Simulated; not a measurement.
**Step by step: energy of one form of Be over another**

Consider the energy of one form of Be over another. The value is E(A) − E(B), in meV per atom.

A: Be (bcc, Im-3m), 1 atom in the cell; this is a structure built by hand that this text hasn't matched to a measured one.
```
CELL_PARAMETERS angstrom
     -1.25045     1.25045     1.25045
      1.25045    -1.25045     1.25045
      1.25045     1.25045    -1.25045
ATOMIC_POSITIONS crystal
  Be 0.00000 0.00000 0.00000
```

B: Be (hcp, P6₃/mmc), 2 atoms in the cell. Conventional cell: a = b = 2.2644 Å, c = 3.5629 Å, α = β = 90.00°, γ = 120.00°.

Setting: static, neutral cells (PAW) whose structures rest at the PBE level. The program runs with its default PAW set. Other levels take these structures. The lattices are those relaxed with PBE, so at other levels the solids can be strained, which adds to the spread. A D4 dispersion term was computed beside r2SCAN and is taken off here; PBEsol was run without one. No phonons were computed, so the higher form may be unstable once its symmetry is let go.

Total energies of the cells in eV, at zero smearing width. They compare only within one column; the weights balance every element.

| cell | atoms | weight | r2SCAN | PBEsol |
|---|---|---|---|---|
| A: Be (bcc) | 1 | +2 | -93.23777 | -90.25194 |
| B: Be (hcp) | 2 | −1 | -186.67522 | -180.70121 |

r2SCAN: 2 × (-93.23777) − (-186.67522) = 0.200 eV; dividing by 2 atoms gives 100 meV/atom.

PBEsol: 2 × (-90.25194) − (-180.70121) = 0.197 eV; dividing by 2 atoms gives 99 meV/atom.

What follows from the r2SCAN value: Against the thermal energy at 300 K, k_BT = 25.9 meV, the difference of 99.8 meV per atom is 3.9 k_BT. To turn the order at 1000 K, where k_BT = 86.2 meV, the higher one would need 1.2 k_B per atom more entropy.
